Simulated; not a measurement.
Start from Ag in the fcc (Cu type) structure (space group Fm-3m, No. 225; a = 4.148 Å; relaxed with 0.1 eV smearing). Axes: x, y, z lie along the cube axes.

Method: PBE, PAW, 420 eV (no SOC).

For the base:

Pressure: 0.0 GPa
Shortest interatomic distance: 2.933 Å

The change: uniaxial strain ε_zz = −1.50 %, all other strain components held at zero, atoms relaxed at fixed cell.

### Question
What happens to the energy relative to the base, pressure and shortest interatomic distance?

### Answer
The energy goes up by 1.4 meV/atom; the pressure (mean of the normal stresses, compression positive) goes from zero to 1.4 GPa; the shortest interatomic distance decreases by 0.022 Å, from 2.933 Å to 2.911 Å.

Stability against distortions was not tested.
